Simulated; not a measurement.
The reference is CaF2 in the fluorite structure (space group Fm-3m, No. 225; a = 5.4206 Å).

The change: cell and atoms relaxed at a pressure of 0.3 GPa.

Levels (PAW): PBEsol (420 eV, spin-orbit coupling left out); HSE06 (420 eV, no spin-orbit coupling).

The geometry is relaxed with PBEsol.

| Item | Value |
|---|---|
| PBEsol band gap | 7.27 eV |

Problem. Predict the band gap from HSE06.

Solution. The band gap increases by 2.27 eV (7.27 eV → 9.54 eV).

Single points use the geometry relaxed with PBEsol. HSE06 gaps are upper bounds (no full band path). Load acts through the strain it causes; cell and atoms are relaxed under it. No phonon test of stability was made.
